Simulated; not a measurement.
**Effect of tensor shear ε_xz = −0.93 % on Bi2Se3**

Base system: Bi2Se3 in the Bi2Te3 type structure (space group R-3m, No. 166; a = 4.145 Å, c = 29.266 Å (hexagonal axes)). Axes: x lies along a and z along c of the hexagonal cell.

The change: tensor shear ε_xz = −0.93 % (engineering shear γ = -0.0186), atoms relaxed at fixed cell.

Computed with r2SCAN+rVV10, spin-orbit coupling left out. Settings: 9×9×9 k-points, 0.05 eV Fermi–Dirac smearing.

```json
[
 {"quantity": "space group", "base": "R-3m (No. 166)", "changed": "P-1 (No. 2)", "shift": "–"},
 {"quantity": "pressure (mean of the normal stresses, compression positive)", "base": "0.0 kbar", "changed": "0.4 kbar", "shift": "+0.4 kbar"},
 {"quantity": "band gap", "base": "0.60 eV", "changed": "0.59 eV", "shift": "-0.004 eV"},
 {"quantity": "gap character", "base": "direct at Γ", "changed": "direct at Γ", "shift": "–"},
 {"quantity": "valence-band top at Γ (three highest levels, from the VBM)", "base": "0.00, -1.23, -1.23 eV", "changed": "0.00, -1.22, -1.26 eV", "shift": "–"},
 {"quantity": "valley order (the lowest conduction-band minima on the path, energy above the VBM, named in the base's zone)", "base": "–", "changed": "Γ 0.59 eV; L (1/2, 0, 0) 1.19 eV; L (0, 0, 1/2) 1.21 eV; L (0, 1/2, 0) 1.24 eV", "shift": "–"},
 {"quantity": "largest internal atomic displacement", "base": "–", "changed": "0.049 Å", "shift": "–"},
 {"quantity": "stress (xx, yy, zz, yz, xz, xy; compression positive)", "base": "–", "changed": "(0.04, 0.01, 0.07, -0.03, 0.36, -0.19) GPa", "shift": "–"}
]
```

Cost of the whole job for the changed cell (relaxation, final SCF and bands): about 30 core-minutes (a rough figure).

Spin-orbit coupling, left out here, inverts the band edges of Bi2Se3 at Γ and makes it a topological insulator, so these gaps are not those of the real material. The changed cell carries an imposed strain. Whether these cells are dynamically stable was not tested.
